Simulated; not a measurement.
We look at the energy of configuration A over configuration B. The value is E(A) − E(B). Both cells are close-packed Mg with hcp stacking broken by two stacking faults, and one Y in place of a Mg. In A the Y sits in the layer at a fault, in B midway between the two faults.

Cell A: a cell of composition YMg107, 1.80 g/cm³, strained in plane, with a, b and their angle held at those of Mg (hcp, P6₃/mmc); spin state with PBE: run without spin, k-point mesh 5×5×1.
```
CELL_PARAMETERS angstrom
      9.58558     0.00000     0.00000
     -4.79279     8.30136     0.00000
      0.00000     0.00000    31.11849
ATOMIC_POSITIONS crystal
  Mg 0.00000 0.99999 0.00001
  Mg 0.11111 0.22222 0.08282
  Mg 0.00002 0.00005 0.16575
  Mg 0.11111 0.22222 0.24814
  Mg 0.99858 0.99716 0.33125
  Y  0.11111 0.22222 0.41667
  Mg 0.22364 0.10969 0.50208
  Mg 0.11111 0.22222 0.58520
  Mg 0.22220 0.11113 0.66758
  Mg 0.11111 0.22222 0.75052
  Mg 0.22223 0.11111 0.83332
  Mg 0.11111 0.22222 0.91667
  Mg 0.00000 0.33334 0.00001
  Mg 0.11112 0.55553 0.08292
  Mg 0.00002 0.33331 0.16575
  Mg 0.11152 0.55600 0.24879
  Mg 0.99858 0.33475 0.33125
  Mg 0.11111 0.56016 0.41667
  Mg 0.22364 0.44729 0.50208
  Mg 0.11070 0.55559 0.58454
  Mg 0.22220 0.44440 0.66758
  Mg 0.11110 0.55552 0.75041
  Mg 0.22223 0.44445 0.83332
  Mg 0.11111 0.55570 0.91667
  Mg 0.00004 0.66669 0.00006
  Mg 0.11112 0.88892 0.08292
  Mg 0.00024 0.66679 0.16611
  Mg 0.11152 0.88886 0.24879
  Mg 0.00035 0.66684 0.33159
  Mg 0.11111 0.88428 0.41667
  Mg 0.22187 0.77760 0.50174
  Mg 0.11070 0.88845 0.58454
  Mg 0.22198 0.77766 0.66722
  Mg 0.11110 0.88891 0.75041
  Mg 0.22218 0.77776 0.83327
  Mg 0.11111 0.88874 0.91667
  Mg 0.33335 0.99998 0.00001
  Mg 0.44441 0.22221 0.08292
  Mg 0.33333 0.00000 0.16595
  Mg 0.44447 0.22181 0.24879
  Mg 0.33205 0.00128 0.33304
  Mg 0.44905 0.22222 0.41667
  Mg 0.55573 0.11146 0.50174
  Mg 0.44489 0.22263 0.58454
  Mg 0.55568 0.11135 0.66722
  Mg 0.44442 0.22223 0.75041
  Mg 0.55558 0.11115 0.83327
  Mg 0.44459 0.22222 0.91667
  Mg 0.33334 0.33334 0.00001
  Mg 0.44441 0.55553 0.08292
  Mg 0.33329 0.33331 0.16575
  Mg 0.44447 0.55600 0.24879
  Mg 0.33618 0.33475 0.33125
  Mg 0.44905 0.56016 0.41667
  Mg 0.55299 0.44316 0.50029
  Mg 0.44489 0.55559 0.58454
  Mg 0.55555 0.44444 0.66739
  Mg 0.44442 0.55552 0.75041
  Mg 0.55559 0.44446 0.83333
  Mg 0.44459 0.55570 0.91667
  Mg 0.33335 0.66670 0.00001
  Mg 0.44444 0.88889 0.08307
  Mg 0.33333 0.66666 0.16595
  Mg 0.44444 0.88889 0.24929
  Mg 0.33205 0.66410 0.33304
  Mg 0.44444 0.88889 0.41750
  Mg 0.55573 0.77760 0.50174
  Mg 0.44444 0.88889 0.58462
  Mg 0.55568 0.77766 0.66722
  Mg 0.44444 0.88889 0.75030
  Mg 0.55558 0.77776 0.83327
  Mg 0.44444 0.88889 0.91667
  Mg 0.66663 0.99998 0.00001
  Mg 0.77780 0.22221 0.08292
  Mg 0.66667 0.00000 0.16595
  Mg 0.77734 0.22181 0.24879
  Mg 0.66923 0.00128 0.33304
  Mg 0.77317 0.22222 0.41667
  Mg 0.88605 0.10969 0.50208
  Mg 0.77775 0.22263 0.58454
  Mg 0.88894 0.11113 0.66758
  Mg 0.77781 0.22223 0.75041
  Mg 0.88888 0.11111 0.83332
  Mg 0.77763 0.22222 0.91667
  Mg 0.66665 0.33329 0.00006
  Mg 0.77778 0.55556 0.08304
  Mg 0.66655 0.33309 0.16611
  Mg 0.77778 0.55556 0.24871
  Mg 0.66649 0.33298 0.33159
  Mg 0.77778 0.55556 0.41583
  Mg 0.89017 0.44316 0.50029
  Mg 0.77778 0.55556 0.58405
  Mg 0.88889 0.44444 0.66739
  Mg 0.77778 0.55556 0.75027
  Mg 0.88887 0.44446 0.83333
  Mg 0.77778 0.55556 0.91666
  Mg 0.66665 0.66669 0.00006
  Mg 0.77780 0.88892 0.08292
  Mg 0.66655 0.66679 0.16611
  Mg 0.77734 0.88886 0.24879
  Mg 0.66649 0.66684 0.33159
  Mg 0.77317 0.88428 0.41667
  Mg 0.89017 0.78035 0.50029
  Mg 0.77775 0.88845 0.58454
  Mg 0.88889 0.77778 0.66739
  Mg 0.77781 0.88891 0.75041
  Mg 0.88887 0.77774 0.83333
  Mg 0.77763 0.88874 0.91667
```

Cell B: a cell of composition YMg107, 1.80 g/cm³, strained in plane, with a, b and their angle held at those of Mg (hcp, P6₃/mmc); spin state with PBE: run without spin, k-point mesh 5×5×1.
```yaml
crystal:
  lattice:
    - [9.58558, 0.00000, 0.00000]
    - [-4.79279, 8.30136, 0.00000]
    - [0.00000, 0.00000, 31.11972]
  atoms:
    - { symbol: Mg, position: [0.00000, 0.00000, 0.99837] }
    - { symbol: Mg, position: [0.11260, 0.22521, 0.08138] }
    - { symbol: Y, position: [0.00000, 0.00000, 0.16667] }
    - { symbol: Mg, position: [0.11260, 0.22521, 0.25195] }
    - { symbol: Mg, position: [0.00000, 0.00000, 0.33497] }
    - { symbol: Mg, position: [0.11104, 0.22208, 0.41762] }
    - { symbol: Mg, position: [0.22208, 0.11104, 0.50089] }
    - { symbol: Mg, position: [0.11113, 0.22225, 0.58372] }
    - { symbol: Mg, position: [0.22244, 0.11122, 0.66667] }
    - { symbol: Mg, position: [0.11113, 0.22225, 0.74961] }
    - { symbol: Mg, position: [0.22208, 0.11104, 0.83245] }
    - { symbol: Mg, position: [0.11104, 0.22208, 0.91571] }
    - { symbol: Mg, position: [0.99959, 0.33332, 0.99911] }
    - { symbol: Mg, position: [0.11110, 0.55555, 0.08202] }
    - { symbol: Mg, position: [0.00330, 0.33955, 0.16667] }
    - { symbol: Mg, position: [0.11110, 0.55555, 0.25131] }
    - { symbol: Mg, position: [0.99959, 0.33332, 0.33422] }
    - { symbol: Mg, position: [0.11063, 0.55531, 0.41726] }
    - { symbol: Mg, position: [0.22227, 0.44454, 0.50080] }
    - { symbol: Mg, position: [0.11102, 0.55551, 0.58364] }
    - { symbol: Mg, position: [0.22207, 0.44414, 0.66667] }
    - { symbol: Mg, position: [0.11102, 0.55551, 0.74969] }
    - { symbol: Mg, position: [0.22227, 0.44454, 0.83253] }
    - { symbol: Mg, position: [0.11063, 0.55531, 0.91607] }
    - { symbol: Mg, position: [0.99959, 0.66627, 0.99911] }
    - { symbol: Mg, position: [0.11260, 0.88740, 0.08138] }
    - { symbol: Mg, position: [0.00330, 0.66375, 0.16667] }
    - { symbol: Mg, position: [0.11260, 0.88740, 0.25195] }
    - { symbol: Mg, position: [0.99959, 0.66627, 0.33422] }
    - { symbol: Mg, position: [0.11104, 0.88896, 0.41762] }
    - { symbol: Mg, position: [0.22227, 0.77773, 0.50080] }
    - { symbol: Mg, position: [0.11113, 0.88887, 0.58372] }
    - { symbol: Mg, position: [0.22207, 0.77793, 0.66667] }
    - { symbol: Mg, position: [0.11113, 0.88887, 0.74961] }
    - { symbol: Mg, position: [0.22227, 0.77773, 0.83253] }
    - { symbol: Mg, position: [0.11104, 0.88896, 0.91571] }
    - { symbol: Mg, position: [0.33373, 0.00041, 0.99911] }
    - { symbol: Mg, position: [0.44149, 0.22075, 0.08341] }
    - { symbol: Mg, position: [0.33625, 0.99670, 0.16667] }
    - { symbol: Mg, position: [0.44149, 0.22075, 0.24993] }
    - { symbol: Mg, position: [0.33373, 0.00041, 0.33422] }
    - { symbol: Mg, position: [0.44430, 0.22215, 0.41741] }
    - { symbol: Mg, position: [0.55541, 0.11083, 0.50064] }
    - { symbol: Mg, position: [0.44450, 0.22225, 0.58369] }
    - { symbol: Mg, position: [0.55552, 0.11104, 0.66667] }
    - { symbol: Mg, position: [0.44450, 0.22225, 0.74964] }
    - { symbol: Mg, position: [0.55541, 0.11083, 0.83269] }
    - { symbol: Mg, position: [0.44430, 0.22215, 0.91593] }
    - { symbol: Mg, position: [0.33373, 0.33332, 0.99911] }
    - { symbol: Mg, position: [0.44445, 0.55555, 0.08202] }
    - { symbol: Mg, position: [0.33625, 0.33955, 0.16667] }
    - { symbol: Mg, position: [0.44445, 0.55555, 0.25131] }
    - { symbol: Mg, position: [0.33373, 0.33332, 0.33422] }
    - { symbol: Mg, position: [0.44469, 0.55531, 0.41726] }
    - { symbol: Mg, position: [0.55541, 0.44459, 0.50064] }
    - { symbol: Mg, position: [0.44449, 0.55551, 0.58364] }
    - { symbol: Mg, position: [0.55552, 0.44448, 0.66667] }
    - { symbol: Mg, position: [0.44449, 0.55551, 0.74969] }
    - { symbol: Mg, position: [0.55541, 0.44459, 0.83269] }
    - { symbol: Mg, position: [0.44469, 0.55531, 0.91607] }
    - { symbol: Mg, position: [0.33333, 0.66667, 0.99917] }
    - { symbol: Mg, position: [0.44445, 0.88890, 0.08202] }
    - { symbol: Mg, position: [0.33333, 0.66667, 0.16667] }
    - { symbol: Mg, position: [0.44445, 0.88890, 0.25131] }
    - { symbol: Mg, position: [0.33333, 0.66667, 0.33416] }
    - { symbol: Mg, position: [0.44469, 0.88937, 0.41726] }
    - { symbol: Mg, position: [0.55546, 0.77773, 0.50080] }
    - { symbol: Mg, position: [0.44449, 0.88898, 0.58364] }
    - { symbol: Mg, position: [0.55586, 0.77793, 0.66667] }
    - { symbol: Mg, position: [0.44449, 0.88898, 0.74969] }
    - { symbol: Mg, position: [0.55546, 0.77773, 0.83253] }
    - { symbol: Mg, position: [0.44469, 0.88937, 0.91607] }
    - { symbol: Mg, position: [0.66668, 0.00041, 0.99911] }
    - { symbol: Mg, position: [0.77925, 0.22075, 0.08341] }
    - { symbol: Mg, position: [0.66045, 0.99670, 0.16667] }
    - { symbol: Mg, position: [0.77925, 0.22075, 0.24993] }
    - { symbol: Mg, position: [0.66668, 0.00041, 0.33422] }
    - { symbol: Mg, position: [0.77785, 0.22215, 0.41741] }
    - { symbol: Mg, position: [0.88896, 0.11104, 0.50089] }
    - { symbol: Mg, position: [0.77775, 0.22225, 0.58369] }
    - { symbol: Mg, position: [0.88878, 0.11122, 0.66667] }
    - { symbol: Mg, position: [0.77775, 0.22225, 0.74964] }
    - { symbol: Mg, position: [0.88896, 0.11104, 0.83245] }
    - { symbol: Mg, position: [0.77785, 0.22215, 0.91593] }
    - { symbol: Mg, position: [0.66667, 0.33333, 0.99965] }
    - { symbol: Mg, position: [0.77925, 0.55851, 0.08341] }
    - { symbol: Mg, position: [0.66667, 0.33333, 0.16667] }
    - { symbol: Mg, position: [0.77925, 0.55851, 0.24993] }
    - { symbol: Mg, position: [0.66667, 0.33333, 0.33368] }
    - { symbol: Mg, position: [0.77785, 0.55570, 0.41741] }
    - { symbol: Mg, position: [0.88917, 0.44459, 0.50064] }
    - { symbol: Mg, position: [0.77775, 0.55550, 0.58369] }
    - { symbol: Mg, position: [0.88896, 0.44448, 0.66667] }
    - { symbol: Mg, position: [0.77775, 0.55550, 0.74964] }
    - { symbol: Mg, position: [0.88917, 0.44459, 0.83269] }
    - { symbol: Mg, position: [0.77785, 0.55570, 0.91593] }
    - { symbol: Mg, position: [0.66668, 0.66627, 0.99911] }
    - { symbol: Mg, position: [0.77479, 0.88740, 0.08138] }
    - { symbol: Mg, position: [0.66045, 0.66375, 0.16667] }
    - { symbol: Mg, position: [0.77479, 0.88740, 0.25195] }
    - { symbol: Mg, position: [0.66668, 0.66627, 0.33422] }
    - { symbol: Mg, position: [0.77792, 0.88896, 0.41762] }
    - { symbol: Mg, position: [0.88896, 0.77792, 0.50089] }
    - { symbol: Mg, position: [0.77775, 0.88887, 0.58372] }
    - { symbol: Mg, position: [0.88878, 0.77756, 0.66667] }
    - { symbol: Mg, position: [0.77775, 0.88887, 0.74961] }
    - { symbol: Mg, position: [0.88896, 0.77792, 0.83245] }
    - { symbol: Mg, position: [0.77792, 0.88896, 0.91571] }
```

All numbers come from an electronic-structure code, plane waves with PAW, the program's default PAW set, cutoff 420 eV, 500 eV for r2SCAN. The structures are at rest with PBE, within the held lattices; other levels are single points on them. Neutral cells; Fermi-Dirac smearing of at most 0.10 eV in the solids, energies taken to zero width. The lattices are those relaxed with PBE or held as stated, so at other levels the solids can be strained, which adds to the spread. Larger cells are relaxed from a start prepared with the learned potential CHGNet, on a coarser mesh till forces fall under 0.03 eV/Å, which some starts already meet. A dispersion term (D3(BJ), or D4 for r2SCAN) was computed beside these levels and is taken off wherever the name lacks it. No zero-point or thermal terms. No structure search was made; lower ones may exist. Values are for these cell sizes. Cell A has symmetry P-3m1 and got no random move, so less symmetric positions, which may lie lower, weren't tried. Cell B has symmetry P-6m2 and got no random move, so less symmetric positions, which may lie lower, weren't tried.

What is the computed value (r2SCAN)?

-0.12 eV for A less B, so A lies lower.

List the value at the remaining levels and say how far they part.


```tsv
Method	value (eV)	less r2SCAN
PBE	-0.10	0.02
```

The levels span only 0.02 eV, too little to tell them apart.
